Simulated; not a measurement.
Take TiAl3 (space group I4/mmm, No. 139; a = 3.8162 Å, c = 8.5513 Å) as the base.

Structures relaxed with DFT with PBEsol, PAW potentials and a 420 eV plane-wave cutoff, no spin-orbit coupling.

Base:

Simulated powder pattern, Cu Kα1, λ = 1.54056 Å (kinematic, ideal powder, no thermal factors, no anomalous dispersion; the 10 strongest lines at most, above 2 %, up to 2θ = 90°):

```json
[
 {"2θ (°)": "20.76", "I/Imax (%)": "3.5", "hkl": "(002)"},
 {"2θ (°)": "25.54", "I/Imax (%)": "8.5", "hkl": "(101)"},
 {"2θ (°)": "39.46", "I/Imax (%)": "100", "hkl": "(112)"},
 {"2θ (°)": "42.24", "I/Imax (%)": "20", "hkl": "(004)"},
 {"2θ (°)": "47.62", "I/Imax (%)": "28", "hkl": "(200)"},
 {"2θ (°)": "65.52", "I/Imax (%)": "21", "hkl": "(204)"},
 {"2θ (°)": "69.63", "I/Imax (%)": "8.5", "hkl": "(220)"},
 {"2θ (°)": "75.36", "I/Imax (%)": "13", "hkl": "(116)"},
 {"2θ (°)": "83.09", "I/Imax (%)": "20", "hkl": "(312)"},
 {"2θ (°)": "84.92", "I/Imax (%)": "9.7", "hkl": "(224)"}
]
```

It is then changed as follows: every Ti is replaced by Si; the structure is relaxed again.

After the change:

Simulated powder pattern, Cu Kα1, λ = 1.54056 Å (kinematic, ideal powder, no thermal factors, no anomalous dispersion; the 10 strongest lines at most, above 2 %, up to 2θ = 90°):

| 2θ (°) | I/Imax (%) | hkl |
|---|---|---|
| 39.38 | 100 | (112) |
| 45.32 | 17 | (004) |
| 46.02 | 32 | (200) |
| 66.58 | 20 | (204) |
| 67.12 | 10.0 | (220) |
| 79.67 | 12 | (116) |
| 80.69 | 24 | (312) |
| 84.73 | 10 | (224) |

The indices refer to each structure's own conventional cell; one index is shown for lines that coincide.

Whether these cells are dynamically stable was not tested. As relaxed here, Al3Si is a hypothetical phase, not in the database extracts checked. All final runs are without spin polarisation. An odd electron count without spin: Al3Si and TiAl3.
